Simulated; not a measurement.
LaAlO3 under load (space group P4/mmm: the ideal perovskite cell without octahedral tilts, not the rhombohedral phase stable at room temperature), PBEsol with spin-orbit coupling, rigid bands. Condition of this run: uniaxial stress zz = 2 GPa (compression positive) (the target of the relaxation). Band gap 3.36 eV, N_c = 1.05e19 cm⁻³ and N_v = 3.12e20 cm⁻³ at 300 K, conductivity masses along y (a = (3.78, 0.00, 0.00) Å; b = (0.00, 3.78, 0.00) Å; c = (0.00, 0.00, 3.75) Å) of 0.517 mₑ (electrons) and 1.95 mₑ (holes). Take k_BT = 0.02585 eV.

Question: Find the intrinsic carrier density and the intrinsic Fermi level.

Answer: n_i = √(N_c N_v) exp(−E_g/2k_BT) = 5.72e19 × exp(−64.99) = 3.4e-9 cm⁻³. The level lies (k_BT/2) ln(N_v/N_c) = 44 meV from mid-gap (positive towards the conduction band). Each 0.1 eV added to the gap lowers n_i by a factor of 6.9.

Question: What thermal injection velocity √(2k_BT/πm) limits a ballistic channel along the direction named?

Answer: 7.48e6 cm/s for electrons and 3.85e6 cm/s for holes, a ratio of √(m_h/m_e) = 1.94, for dilute carriers.

Question: A film of it is 5 nm thick, with its normal along the direction named. Estimate the confinement energies in an infinite well.

Answer: ħ²π²/(2m t²) = 0.376 eV·nm²/(m/mₑ × t²) gives 29.1 meV for electrons and 7.71 meV for holes, so the gap would widen to about 3.40 eV. Finite barriers and nonparabolic bands lower this, and with several valleys or bands the heaviest mass along the normal sets the lowest level, not this average.

Rigid bands with the computed gap, which PBEsol underestimates, so the real n_i is far lower; masses take one relaxation time for all states.
